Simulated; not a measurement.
This concerns the formation energy of BP (P4₂/mnm) from the elements. Reaction: B (R-3m) + P (black phosphorus) → BP (P4₂/mnm). Negative: the products are lower in energy. The value is per atom of the solid.

BP (P4₂/mnm), 8 atoms in the cell; this is a structure built by hand that this text hasn't matched to a measured one, k-point mesh 10×6×6 on the run's own vectors.
```yaml
crystal:
  lattice:
    - [0.00000, 0.00000, 3.18071]
    - [5.51494, 0.00000, 0.00000]
    - [0.00000, 5.51494, 0.00000]
  atoms:
    - { symbol: B, position: [0.00000, 0.17851, 0.17851] }
    - { symbol: B, position: [0.00000, 0.82149, 0.82149] }
    - { symbol: P, position: [0.00000, 0.81920, 0.18080] }
    - { symbol: P, position: [0.00000, 0.18080, 0.81920] }
    - { symbol: P, position: [0.50000, 0.68080, 0.68080] }
    - { symbol: P, position: [0.50000, 0.31920, 0.31920] }
    - { symbol: B, position: [0.50000, 0.32149, 0.67851] }
    - { symbol: B, position: [0.50000, 0.67851, 0.32149] }
```

B (R-3m), 12 atoms in the cell, k-point mesh 8×8×8 on the run's own vectors. Conventional cell: a = 4.861 Å, b = 4.861 Å, c = 12.462 Å, α = 90.00°, β = 90.00°, γ = 120.00°.

P (black phosphorus, Cmce), 4 atoms in the cell, k-point mesh 10×8×10 on the run's own vectors. Conventional cell: a = 3.3227 Å, b = 10.1944 Å, c = 4.1607 Å, α = 90.00°, β = 90.00°, γ = 90.00°.

Computed with an electronic-structure code (plane waves, PAW), the program's default PAW set, cutoff 500 eV. The structures are at rest with PBE+D3(BJ); other levels are single points on them. Neutral cells; Fermi-Dirac smearing of at most 0.05 eV in the solids, energies taken to zero width. The lattices are those relaxed with PBE+D3(BJ), so at other levels the solids can be strained. No zero-point or thermal terms. No structure search was made; lower ones may exist.

Q: Estimate the value that r2SCAN+D4 returns for this input.

A: -0.36 eV/atom, for B (R-3m) + P (black phosphorus) → BP (P4₂/mnm).

The program is a first-principles code.
